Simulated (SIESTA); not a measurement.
**Worked example: self-consistent single point of TiTe₂ (P1, 3 atoms in the cell) in SIESTA**

Computed with GGA PBE, numerical atomic orbitals TZP, PseudoDojo PBE standard norm-conserving potentials (rewritten from UPF to PSML) in SIESTA.

This input was run:

```
# files in the folder: Ti.psml Te.psml (PseudoDojo PBE standard)
SystemName  TiTe2
SystemLabel TiTe2

NumberOfAtoms                3
NumberOfSpecies              2
%block ChemicalSpeciesLabel
  1 22 Ti
  2 52 Te
%endblock ChemicalSpeciesLabel
LatticeConstant              1.0 Ang
%block LatticeVectors
     3.824210000    0.000000000    0.000000000
    -1.912105000    3.311863000    0.000000000
     0.000000000    0.000000000    6.718250000
%endblock LatticeVectors
AtomicCoordinatesFormat      Fractional
%block AtomicCoordinatesAndAtomicSpecies
    -0.004093000    0.000860000   -0.000171000  1
     0.668783000    0.330795000    0.749983000  2
     0.335310000    0.668345000    0.250188000  2
%endblock AtomicCoordinatesAndAtomicSpecies

XC.functional                GGA
XC.authors                   PBE
PAO.BasisSize                TZP
PAO.EnergyShift              0.005 Ry
MeshCutoff                   350 Ry
%block kgrid.MonkhorstPack
    6   0   0  0.0
    0   6   0  0.0
    0   0   3  0.0
%endblock kgrid.MonkhorstPack
OccupationFunction           MP
OccupationMPOrder            0
ElectronicTemperature        1578.21 K

MaxSCFIterations             150
SCF.Mixer.Method             Broyden
SCF.Mixer.Weight             0.25
SCF.Mixer.History            8
SCF.DM.Tolerance             1.0E-04
Diag.ParallelOverK           true
WriteForces                  true
```

Output, abridged:

```
reinit: Reading from file input.fdf

reinit: System Name: TiTe2
reinit: System Label: TiTe2

coor:   Atomic-coordinates input format  =     Fractional

siesta: Atomic coordinates (Bohr) and species
siesta:     -0.03269   0.00538  -0.00217  1        1
siesta:      3.63782   2.07029   9.52152  2        2
siesta:      0.00822   4.18285   3.17630  2        3

siesta: System type = bulk

initatomlists: Number of atoms, orbitals, and projectors:      3    69    84

siesta: ******************** Simulation parameters ****************************
redata: Spin configuration                          = none
redata: Time-Reversal Symmetry                      = T
redata: Number of Atomic Species                    =        2
redata: Mesh Cutoff                                 =   350.0000 Ry
redata: Net charge of the system                    =     0.0000 |e|
redata: Min. number of SCF Iter                     =        0
redata: Max. number of SCF Iter                     =      150
redata: SCF convergence failure will abort job
redata: SCF mix quantity                            = Hamiltonian
redata: Mix DM or H after convergence               =   F
redata: Recompute H after scf cycle                 =   F
redata: Mix DM in first SCF step                    =   T
redata: No kicks to SCF
redata: DM Mixing Weight for Kicks                  =     0.5000
redata: Require Harris convergence for SCF          =   F
redata: Harris energy tolerance for SCF             =     0.000100 eV
redata: Require DM convergence for SCF              =   T
redata: DM tolerance for SCF                        =     0.000100
redata: Require EDM convergence for SCF             =   F
redata: EDM tolerance for SCF                       =     0.001000 eV
redata: Require H convergence for SCF               =   T
redata: Hamiltonian tolerance for SCF               =     0.001000 eV
redata: Require (free) Energy convergence for SCF   =   F
redata: (free) Energy tolerance for SCF             =     0.000100 eV
redata: Using DFT-D3 dispersion                     =   F
redata: Using Saved Data (generic)                  =   F
redata: Method of Calculation                       = Diagonalization
redata: Electronic Temperature                      =  1578.2100 K
redata: Number of TDED substeps                     =        3
redata: Dynamics option                             = Single-point calculation
redata: Save all siesta data in one NC              =   F
redata: ***********************************************************************

%block SCF.Mixers
  Broyden
%endblock SCF.Mixers

%block SCF.Mixer.Broyden
  # Mixing method
  method broyden

  # Mixing options
  weight 0.2500
  weight.linear 0.2500
  weight.prime 0.2500
  history 8
%endblock SCF.Mixer.Broyden

DM_history_depth set to one: no extrapolation allowed by default for geometry relaxation
Size of DM history Fstack: 1
Total number of electrons:    44.000000
Total ionic charge:    44.000000

* ProcessorY, Blocksize:    1  64

* Orbital distribution balance (max,min):    69    69

k-point displ. along   1 input, could be:     0.00    0.50
k-point displ. along   2 input, could be:     0.00    0.50
 Kpoints in:           72 . Kpoints trimmed:           60

siesta: k-grid: Number of k-points = 60
siesta: k-points from Monkhorst-Pack grid
siesta: k-cutoff (effective) =    10.077 Ang
siesta: k-point supercell and displacements
siesta: k-grid:     6     0     0      0.000
siesta: k-grid:     0     6     0      0.000
siesta: k-grid:     0     0     3      0.000

diag: Algorithm                                     = D&C
diag: Parallel over k                               =   F
diag: Use parallel 2D distribution                  =   F
diag: Parallel block-size                           = 64
diag: Parallel distribution                         =     1 x     1
diag: Used triangular part                          = Lower
diag: Absolute tolerance                            =  0.100E-15
diag: Orthogonalization factor                      =  0.100E-05
diag: Memory factor                                 =  1.0000

superc: Internal auxiliary supercell:     7 x     7 x     5  =     245
superc: Number of atoms, orbitals, and projectors:    735  16905  20580

                        Single-point calculation

superc: Internal auxiliary supercell:     7 x     7 x     5  =     245
superc: Number of atoms, orbitals, and projectors:    735  16905  20580

outcell: Unit cell vectors (Ang):
        3.824210    0.000000    0.000000
       -1.912105    3.311863    0.000000
        0.000000    0.000000    6.718250

outcell: Cell vector modules (Ang)   :    3.824210    3.824210    6.718250
outcell: Cell angles (23,13,12) (deg):     90.0000     90.0000    120.0000
outcell: Cell volume (Ang**3)        :     85.0884
new_DM -- step:     1
Initializing Density Matrix...

Attempting to read DM from file... Failed...
DM filled with atomic data:

InitMesh: MESH = 40 x 40 x 80 = 128000
InitMesh: Mesh cutoff (required, used) =   350.000   391.895 Ry

stepf: Methfessel-Paxton step function
       Using Hermite-Gauss polynomials of order  0

        iscf     Eharris(eV)        E_KS(eV)     FreeEng(eV)     dDmax    Ef(eV) dHmax(eV)
   scf:    1    -7308.020972    -7315.940500    -7315.949985  1.740051 -4.080139  9.986846
   scf:    2    -7301.921787    -7314.365156    -7314.380950  0.180593 -5.118655 10.410969
   scf:    3    -7317.637342    -7318.281753    -7318.297151  0.132792 -4.531101  2.160120
   scf:    4    -7318.244227    -7318.370056    -7318.384297  0.044530 -4.734726  1.050489
   scf:    5    -7317.656326    -7318.203903    -7318.219323  0.047584 -4.591951  2.662335
   scf:    6    -7318.314987    -7318.400379    -7318.415325  0.038147 -4.723067  0.604369
   scf:    7    -7318.403800    -7318.409941    -7318.425557  0.008049 -4.690041  0.151866
   scf:    8    -7318.411102    -7318.410790    -7318.426295  0.001659 -4.692615  0.013859
   scf:    9    -7318.410826    -7318.410810    -7318.426303  0.000256 -4.691754  0.004296
   scf:   10    -7318.410819    -7318.410815    -7318.426303  0.000085 -4.691664  0.000833

SCF Convergence by DM+H criterion
max |DM_out - DM_in|         :     0.0000850679
max |H_out - H_in|      (eV) :     0.0008333667
SCF cycle converged after 10 iterations

Using DM_out to compute the final energy and forces

siesta: E_KS(eV) =            -7318.4108

siesta: E_KS - E_eggbox =     -7318.4108

siesta: Atomic forces (eV/Ang):
     1    0.125570   -0.022628    0.023758
     2   -0.085554    0.046523   -0.251906
     3   -0.038385   -0.023951    0.227930
   Tot    0.001631   -0.000055   -0.000218
   Max    0.251906
   Res    0.126396    sqrt( Sum f_i^2 / 3N )
   Max    0.251906    constrained

Stress tensor Voigt[x,y,z,yz,xz,xy] (kbar):        1.05        2.67       -6.83        1.88       -1.27        0.79
(Free)E + p*V (eV/cell)    -7318.3713
Target enthalpy (eV/cell)    -7318.4263

siesta: Program's energy decomposition (eV):
siesta: Ebs     =     -1331.145829
siesta: Eions   =      8628.922702
siesta: Ena     =       707.898552
siesta: Ekin    =      3727.769095
siesta: Enl     =     -1581.890366
siesta: Eso     =         0.000000
siesta: Edftu   =         0.000000
siesta: DEna    =        29.396368
siesta: DUscf   =         0.522021
siesta: DUext   =         0.000000
siesta: Ex      =     -1480.994822
siesta: Ec      =       -92.188959
siesta: Exc     =     -1573.183782
siesta: Eharris =     -7318.410819
siesta: Etot    =     -7318.410815
siesta: FreeEng =     -7318.426303

siesta: Atomic forces (eV/Ang):
siesta:      1    0.125570   -0.022628    0.023758
siesta:      2   -0.085554    0.046523   -0.251906
siesta:      3   -0.038385   -0.023951    0.227930
siesta: ----------------------------------------
siesta:    Tot    0.001631   -0.000055   -0.000218

siesta: Stress tensor (static) (eV/Ang**3):
siesta:     0.000656    0.000495   -0.000791
siesta:     0.000495    0.001667    0.001174
siesta:    -0.000791    0.001174   -0.004261

siesta: Cell volume =         85.088380 Ang**3

siesta: Pressure (static):
siesta:                Solid            Molecule  Units
siesta:           0.00000703          0.00005208  Ry/Bohr**3
siesta:           0.00064587          0.00478196  eV/Ang**3
siesta:           1.03480091          7.66154145  kBar
```

The run converged in 10 iterations.

The starting cell comes from a database of computed structures (which also holds hypothetical and non-ambient phases and stackings), without a prior relaxation at this level. Its atoms were displaced at random from the sites of space group no. 164. Spin polarisation is off, so a magnetic state, if there is one, cannot be reached. Values carry the incompleteness of an atom-centred basis.

Cost on one core of a shared machine: roughly 40 s.
